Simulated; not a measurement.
Terminations of the (111) surface of fcc Pd, measured from the surface 'clean 1x1'. Atoms come from or go to: Bi: rhombohedral Bi, Ir: fcc Ir, Pd: fcc Pd, Pt: fcc Pt, Rh: fcc Rh, Ru: hcp Ru, Sc: hcp Sc, Se: trigonal Se, Ti: hcp Ti, Zn: hcp Zn. ΔE is the energy of forming the row's surface from that one (negative: more stable at these reservoirs); the vacuum level's shift is aligned on the shared bottom. No zero-point or thermal terms. These are constructed structures in small cells; real faces may alloy, dewet or reconstruct in larger ones, and not all known structures of the face are among them. Slabs of about 11 Å with all that they carry, Fermi-Dirac smearing of 0.1 eV. Bottom of the slabs: a bare face, its two planes held. Relaxed from the named starts with such symmetry as they have, on meshes of like density; energies extrapolated to zero smearing; no spin-orbit coupling, no U. Spin-polarised runs, if any, are marked in brackets, and their order is one that fits the cell; the others ran without spin. A dash marks a value that is undefined for that row (no clear gap, or no work function of a gapped slab) or was not read reliably on its mesh.

All values below come from PBE (plane waves to 420 eV, PAW).

```csv
surface,atoms added per 1x1,ΔE per 1x1 (eV),shift of the vacuum level (eV),work function (eV)
one added row of Pd in 4,+0.25 Pd,0.15,-0.48,4.75
a layer of Rh in place of the third plane,"-1 Pd, +1 Rh",0.15,-0.07,5.16
a pseudomorphic layer of Ru in the host's stacking,+1 Ru,0.92,0.03,5.25
a pseudomorphic layer of Pt in the host's stacking,+1 Pt,-0.04,0.50,5.72
"p(2x2) layer of Se, one a cell, on the site that continues the host's stacking",+0.25 Se,-0.46,-0.27,4.95
one row in 3 of the top plane missing,-0.333 Pd,?,-0.40,4.82
"p(2x2) layer of Bi, one a cell, on the site that continues the host's stacking",+0.25 Bi,-0.37,-1.31,3.91
a layer of Ti in place of the second plane,"-1 Pd, +1 Ti",?,-0.87,4.34
a layer of Ir in place of the second plane,"+1 Ir, -1 Pd",0.27,-0.26,4.97
a pseudomorphic layer of Sc in the host's stacking,+1 Sc,-0.09,-1.14,4.08
a layer of Zn in place of the second plane,"-1 Pd, +1 Zn",-1.16,-0.42,4.79
a pseudomorphic layer of Rh in the other hollow,+1 Rh,0.54,0.09,5.31
```

Q: Complete the blanks.

A: 
- one row in 3 of the top plane missing, ΔE per 1x1 (eV): 0.22
- a layer of Ti in place of the second plane, ΔE per 1x1 (eV): -1.42
